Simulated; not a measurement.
Consider a 32-atom cell of Ga(P,As) started in the zinc blende structure, site fractions P 0.625, As 0.375, short-range order -0.11 among the nearest mixed sites of the first mixed sublattice (0 is random, a negative value favours unlike neighbours), space group P1 at the end. Its start:

```
CELL_PARAMETERS angstrom
     -5.59468     5.59470     5.59391
      5.59456    -5.59527     5.59436
      5.59362     5.59421    -5.59448
ATOMIC_POSITIONS crystal
  Ga 0.00929 0.25022 0.75893
  Ga 0.99372 0.50201 0.49242
  Ga 0.99866 0.75270 0.25084
  Ga 0.25180 0.01043 0.75141
  Ga 0.00009 0.98903 0.98929
  Ga 0.26109 0.25107 0.50811
  Ga 0.24161 0.50044 0.24131
  Ga 0.49899 0.73970 0.75069
  Ga 0.24601 0.74637 0.00760
  Ga 0.48909 0.00094 0.49089
  Ga 0.50993 0.25027 0.24808
  Ga 0.75417 0.51134 0.75097
  Ga 0.50212 0.50112 0.00325
  Ga 0.75718 0.74690 0.49660
  Ga 0.73838 0.98756 0.25077
  Ga 0.74940 0.26082 0.00783
  P  0.25335 0.50051 0.00063
  As 0.24948 0.75294 0.75360
  P  0.24626 0.99885 0.49946
  P  0.49899 0.25314 0.99997
  As 0.25188 0.24861 0.24754
  P  0.50409 0.49870 0.75463
  As 0.50155 0.75107 0.49938
  As 0.75147 0.00114 0.00284
  P  0.49592 0.99835 0.24725
  As 0.74992 0.25235 0.74879
  P  0.75049 0.50033 0.49948
  P  0.00048 0.74908 0.00348
  P  0.74991 0.74610 0.24921
  P  0.00023 0.99704 0.74672
  As 0.99993 0.24841 0.49875
  P  0.99949 0.50491 0.24947
```

The mixing enthalpy is taken against the end members in the zinc blende type, relaxed in the same cell and mesh.

Values marked by level come from PBE (plane waves to 420 eV, PAW); PBE with spin-orbit coupling (plane waves to 420 eV, PAW). Geometries and values that name no level are of the first. Values not marked SOC have no spin–orbit coupling; PBE gaps are too small against experiment. Its k-point mesh 3×3×3, Fermi–Dirac width 0.01 eV.

```tsv
end member	weight	volume per atom (Å³)	PBE gap (eV)
GaP	0.625	20.88	1.57
GaAs	0.375	23.70	0.16
```

### Question
Predict the alloy's volume, bond lengths, mixing enthalpy and gap.

### Answer
- volume per atom: 21.86 Å³
- Ga–P bonds (within 1.22 times the sum of covalent radii): 2.396 Å on average, from 2.383 to 2.413 (40)
- As–Ga bonds (within 1.22 times the sum of covalent radii): 2.465 Å on average, from 2.456 to 2.483 (24)
- mixing enthalpy per site of the mixed sublattice: 13 meV
- departure of the mean lattice parameter from Vegard's line: under 0.15 %, inside the noise of the relaxations
- PBE gap over the mesh and listed points off it: 1.00 eV
- PBE+SOC gap over the mesh and listed points off it: 0.94 eV
